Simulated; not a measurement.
**Pressure series in Ca**

Take Ca in the fcc (Cu type) structure (space group Fm-3m, No. 225; a = 5.4552 Å) as the base.

Cell and atoms are relaxed at each pressure.

Computed with an electronic-structure code, PBEsol, PAW, cutoff 420 eV, spin-orbit coupling left out.

```json
[
 {"pressure (GPa)": "-2", "volume per atom (Å³/atom)": "46.647"},
 {"pressure (GPa)": "-1", "volume per atom (Å³/atom)": "43.148"},
 {"pressure (GPa)": "0", "volume per atom (Å³/atom)": "40.585"},
 {"pressure (GPa)": "0.3", "volume per atom (Å³/atom)": "39.929"},
 {"pressure (GPa)": "0.7", "volume per atom (Å³/atom)": "39.114"},
 {"pressure (GPa)": "1.5", "volume per atom (Å³/atom)": "?"},
 {"pressure (GPa)": "3", "volume per atom (Å³/atom)": "35.405"},
 {"pressure (GPa)": "5", "volume per atom (Å³/atom)": "33.046"},
 {"pressure (GPa)": "7.5", "volume per atom (Å³/atom)": "30.811"}
]
```

**Question.** Fit the third-order Birch–Murnaghan form P(V) = (3B₀/2)[(V₀/V)^(7/3) − (V₀/V)^(5/3)]·[1 + (3/4)(B₀′ − 4)((V₀/V)^(2/3) − 1)] (squares taken in P) to the rows shown and predict the withheld row.

**Answer.** Least squares on the printed values gives V₀ = 40.564 Å³/atom, B₀ = 17.8 GPa, B₀′ = 3.2; this predicts 37.644 Å³/atom, and the run gives 37.647 Å³/atom, 0.003 higher.

Load acts through the strain it causes; cell and atoms are relaxed under it. Stability against distortions was not tested. No other phases were tried under pressure.
